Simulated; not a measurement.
Levels about the gap of amorphous Zr20O41Ba (62 atoms in a cell of 812 Å³, 5.35 g/cm³; zone centre alone, so wide bands show as single levels with stretches between that a denser mesh fills), at the geometry that PBE relaxed, where it gives -0.7 GPa on a denser mesh. The participation number counts the atoms over which a state spreads; weights are charges in smoothed Voronoi cells. The levels come from a single point, so bond lengths are those of that geometry. Method of the levels: PBE, scalar-relativistic without spin-orbit coupling. Sampling: the zone centre alone; Fermi-Dirac width 0.02 eV; no spin polarisation. At PBE the highest filled and the lowest empty level each spread over about 11 atoms, fewer than the other levels listed, so neither edge is clearly more localised than the other.

A CHGNet melt-quench gave the starting glass, which DFT then relaxed. O atoms were pushed apart under 1.9 Å during the dynamics, to hinder bonds among them. The hot cell started wider than the set density and was brought back towards it in steps. It is the lowest in DFT energy of 2 quenches. It is a model cell: composition and starting density were chosen by hand, and all elements were melted together. No dispersion term was used. Its density started from a set value of 5.35 and ended at 5.35 g/cm³. The simulated quench (nominally 300 K/ps over its main leg) is rapid and tends to freeze in more defects than a deposited or slowly cooled glass has. Values belong to this one cell and scatter from quench to quench. The volume was held where the preparation left it and the shape relaxed, at a PBE pressure of -0.7 GPa (tension). Stress components on the final sampling reach 0.7 GPa.

```csv
"E - E(highest filled), eV",filling,participation number,largest on,weight O,weight Zr,weight Ba
-0.32,filled,27.6,"O, 3 neighbours",0.94,0.06,0.00
-0.31,filled,15.9,"O, 3 neighbours",0.94,0.06,0.00
-0.23,filled,20.6,"O, 4 neighbours",0.94,0.06,0.00
-0.20,filled,12.3,"O, 3 neighbours",0.95,0.05,0.00
-0.15,filled,20.0,"O, 4 neighbours",0.94,0.06,0.00
-0.10,filled,15.9,"O, 5 neighbours",0.94,0.06,0.00
0.00,filled,10.9,"O, 3 neighbours",0.94,0.06,0.00
3.63,empty,11.0,"Zr, 6 neighbours",0.35,0.65,0.00
3.78,empty,26.3,"Zr, 6 neighbours",0.37,0.63,0.00
3.82,empty,22.2,"Zr, 6 neighbours",0.32,0.67,0.01
3.97,empty,12.6,"Zr, 8 neighbours",0.33,0.66,0.01
4.11,empty,20.1,"Zr, 6 neighbours",0.33,0.66,0.01
4.14,empty,30.3,"Zr, 6 neighbours",0.31,0.68,0.00
4.17,empty,25.5,"Zr, 7 neighbours",0.32,0.68,0.00
```

Most localised among these is the filled level at +0.00 eV, on a O atom, which has 3 neighbours (Zr 2.01 Å, Zr 2.07 Å, Zr 2.11 Å).
